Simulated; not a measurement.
Base system: GaN in the wurtzite structure (space group P6_3mc, No. 186; a = 3.218 Å, c = 5.243 Å). Axes: x lies along a and z along c of the hexagonal cell.

Calculations: PBE/PAW, scalar-relativistic without spin-orbit coupling.

Base values:

```
Quantity               Value
-------------------  -------
Smallest direct gap  1.71 eV
Band gap             1.71 eV
```

It is then changed as follows: a free-standing slab of 2 layers (8 atoms, 4 a layer) is cut normal to the y axis, with 15 Å of vacuum and the in-plane cell held at bulk.

Q: How does this affect the smallest direct gap, change of the spacing d12 from its bulk value of 0.929 Å, band gap, gap character and excess energy per area of both faces?

A: The smallest direct gap rises by 0.20 eV (1.71 eV → 1.91 eV); the change of the spacing d12 from its bulk value of 0.929 Å comes out as -32.7 %; the band gap rises by 0.09 eV to 1.80 eV; the gap character is indirect, Γ–X (38 % along) → Γ; the excess energy per area of both faces (slab less bulk energy over the cell's area: twice a surface energy) amounts to 2.80 J/m².

Slab and bulk use different k-meshes, which limits the precision of the excess energy. Whether these cells are dynamically stable was not tested. k-point labels follow each cell's own Brillouin zone.
